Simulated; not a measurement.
# TiSi2 (C49 type, Cmcm, No. 63, 6 atoms in the cell): properties by level of theory

```
level (code)         equilibrium volume per atom (Å³/atom)  formation enthalpy (eV/atom)
-------------------  -------------------------------------  ----------------------------
PBE                                           [?]                           [?]
PBEsol                                      13.91                        -0.673
PBE-D3(BJ)                                  13.68                        -0.690
```

### Question
What belongs in the gaps?

### Answer

- PBE, equilibrium volume per atom (Å³/atom): 14.35
- PBE, formation enthalpy (eV/atom): -0.566

Caveats: the relaxation could not lower the start's symmetry, so the cell can be a saddle point above a distorted one (PBE, PBEsol). The program's density-functional and Hartree–Fock values are scalar-relativistic unless marked +SOC, with PAW data made under PBE.

The computed numbers hold no vibrational or temperature effects.

C49 is a known metastable phase of TiSi2, which forms first in thin films and turns into the C54 phase on heating. Formation enthalpies are relative to hcp Ti and diamond-type Si.
